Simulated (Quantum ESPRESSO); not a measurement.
Density of states of ZrO2 (P4_2/nmc, 6 atoms in the cell).

```xyz
6
Lattice="3.5562 0.0000 0.0000 0.0000 3.5562 0.0000 0.0000 0.0000 5.1614" Properties=species:S:1:pos:R:3 pbc="T T T"
Zr     0.0000     0.0000     0.0000
Zr     1.7781     1.7781     2.5807
O      0.0000     1.7781     1.5576
O      0.0000     1.7781     4.1383
O      1.7781     0.0000     1.0231
O      1.7781     0.0000     3.6039
```

Method: PBE, GBRV 1.5 ultrasoft (PBE) pseudopotentials (plane waves; Quantum ESPRESSO).

SCF settings: ecutwfc = 40 Ry; ecutrho = 320 Ry; occupations = smearing; smearing = fd; degauss = 0.000734986 Ry; potentials = {Zr: zr_pbe_v1.uspp.F.UPF, O: o_pbe_v1.2.uspp.F.UPF}; K_POINTS = automatic 9 9 7 0 0 0; conv_thr = 1e-09 Ry; mixing_beta = 0.7. Keys of the DOS step: nscf.calculation = nscf; nscf.verbosity = high; nscf.occupations = tetrahedra_lin; nscf.nbnd = 33; nscf.startingwfc = random; nscf.diago_thr_init = 1e-06; nscf.diagonalization = cg; nscf.K_POINTS = automatic 18 18 14 0 0 0; projwfc.x.filpdos = pdos; projwfc.x.DeltaE = 0.05 eV; projwfc.x.ngauss = 0; projwfc.x.degauss = 0.01 Ry.

The starting cell comes from a database of computed structures (which also holds hypothetical and non-ambient phases and stackings), without a prior relaxation at this level. Its lattice was rescaled by a random factor within 2.5 % of one.

Total DOS (both spins), as means of the tabulated values in each energy bin; the zero is the program's Fermi level or highest filled level, and the curve is cut to this window:

```
E (eV) | states/eV/cell
    -7.80 | #### 1.23
    -7.40 | ############ 3.40
    -7.00 | ######################## 6.75
    -6.60 | ################# 4.70
    -6.20 | ################# 4.86
    -5.80 | ################ 4.45
    -5.40 | ############ 3.49
    -5.00 | ########### 3.24
    -4.60 | ################# 4.77
    -4.20 | #################### 5.62
    -3.80 | ######################## 6.85
    -3.40 | ###################### 6.07
    -3.00 | ############## 3.82
    -2.60 |  0.02
    -2.20 |  0.00
    -1.80 |  0.00
    -1.40 |  0.00
    -1.00 |  0.00
    -0.60 |  0.00
    -0.20 |  0.00
     0.20 |  0.00
     0.60 |  0.00
     1.00 |  0.00
     1.40 |  0.13
     1.80 | ############ 3.31
     2.20 | ############################## 8.45
     2.60 | ############################# 8.23
     3.00 | ## 0.48
     3.40 |  0.00
     3.80 | ######### 2.40
     4.20 | ############## 4.08
     4.60 | ############# 3.71
```

The gap on the k-mesh of the DOS step (18 18 14) is 4.17 eV.
